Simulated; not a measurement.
Start of a relaxation of BaZr(S,Se)3 alloy cell Ba2Zr2S3Se3 (GdFeO3-type perovskite start), prepared with a machine-learned potential:

```xyz
20
Lattice="0.0000 0.0000 7.2090 7.4203 -0.0388 0.0000 -0.0544 10.3355 0.0000" Properties=species:S:1:pos:R:3 pbc="T T T"
Ba     0.4699     2.4337     0.0836
Ba     6.9063     7.8531     6.9979
Ba     3.1962     7.8725     3.8156
Ba     4.1800     2.4143     3.5209
Zr     0.0963     0.1032     3.6076
Zr     3.8065     0.0838    -0.0031
Zr     3.7149     5.0099    -0.0140
Zr     0.0048     5.0293     3.6185
S      7.2913     2.5224     4.1561
Se     0.0014     7.7954     3.0259
Se     3.7115     7.7760     0.5786
S      3.5812     2.5418     6.6574
S      1.5176    10.0325     5.6560
S      5.8240     0.4232     1.5047
S      2.1138     0.4426     2.0998
S      5.2277    10.0130     5.1575
Se     5.1091     5.5117     4.9765
Se     2.2157     4.6499     2.2086
Se     5.9258     4.6305     1.3959
Se     1.3990     5.5311     5.8370
```

Method: PBE (plane waves to 420 eV, PAW). No spin–orbit coupling. Its k-point mesh 3×3×2, Fermi–Dirac width 0.01 eV.

Held fixed: nothing of the cell; free forces relaxed under 0.03 eV/Å.

Q: What does it relax into, and how much energy is released?

A: The energy falls by 0.148 eV, and the end has space group Pc, which the start had and the run cannot lower.

```xyz
20
Lattice="0.0000 0.0000 7.1469 7.3562 -0.0573 0.0000 -0.0801 10.2703 0.0000" Properties=species:S:1:pos:R:3 pbc="T T T"
Ba     0.4291     2.4353     0.0394
Ba     6.8491     7.7875     6.9809
Ba     3.1709     7.8162     3.7395
Ba     4.1072     2.4066     3.5340
Zr     0.0980     0.0551     3.5711
Zr     3.7761     0.0265     0.0024
Zr     3.7263     4.9937    -0.0247
Zr     0.0482     5.0224     3.5982
S      7.2296     2.4910     4.0598
Se    -0.0872     7.7190     3.0919
Se     3.5909     7.6903     0.4816
S      3.5515     2.5196     6.6606
S      1.4822     9.9813     5.6067
S      5.7627     0.3586     1.5366
S      2.0846     0.3873     2.0369
S      5.1603     9.9526     5.1137
Se     5.0520     5.4379     4.9201
Se     2.2010     4.6987     2.1837
Se     5.8791     4.6701     1.3897
Se     1.3739     5.4666     5.8003
```
